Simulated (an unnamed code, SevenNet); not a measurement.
For L1₀ (CuAu-type) CuAu, the machine-learned potential SevenNet-l3i5 (trained on PBE and PBE+U data) gives:

| Property | Value |
|---|---|
| lattice parameter a | 2.869 Å |
| lattice parameter c | 3.646 Å |
| elastic constant C11 | 174 GPa |
| elastic constant C44 | 50.7 GPa |
| Voigt–Reuss–Hill shear modulus | 30.7 GPa |
| enthalpy of formation | -0.046 eV/atom |

What does HSE06 in the unnamed code (PAW) give for the same quantities, with the cell relaxed on a 10×10×8 k mesh and the elastic constants taken on a 12×12×10 mesh?


- lattice constant a: 2.896 Å (rises by 0.9 %)
- lattice parameter c: 3.533 Å (falls by 3.1 %)
- elastic constant C11: 182 GPa (rises by 4.6 %)
- elastic constant C44: 77.1 GPa (rises by 52 %)
- Voigt–Reuss–Hill shear modulus: 44.5 GPa (rises by 45 %)
- formation enthalpy: -0.094 eV/atom (moves by -0.048 eV/atom)

For comparison: lattice constant a 2.8 Å (measured, temperature not stated, not corrected to a static lattice; as tabulated in Nepal et al. (2019), arXiv:1905.09348); lattice parameter c 3.67 Å (measured, temperature not stated, not corrected to a static lattice; as tabulated in Mehl et al. (2016), arXiv:1607.02532); formation enthalpy -0.093 eV/atom (measured, 320 K, not corrected to a static lattice; as tabulated in Nepal et al. (2019), arXiv:1905.09348).

Changes are worked out from the printed values.

Each level is at its own relaxed cell (SevenNet-l3i5 15.01, HSE06 14.81 Å³/atom), except that the HSE06 elastic constants belong to a cell with a = 2.878 Å and c = 3.573 Å, used with the denser k mesh. The two HSE06 cells differ in a by much of the change listed above, so the small rise in a is not a settled difference between the levels, and the size of the fall in c is uncertain too.

Levels without +SOC leave out spin–orbit coupling, which shifts energies and cells of such heavy elements.

Caveats: exact exchange on metals is sensitive to the k mesh and can open a false gap (HSE06); hybrids on metals are sensitive to the k mesh (HSE06). The unnamed code's density-functional and Hartree–Fock values are scalar-relativistic unless marked +SOC, with PAW data made under PBE.

The unnamed code is a program for electronic structure.
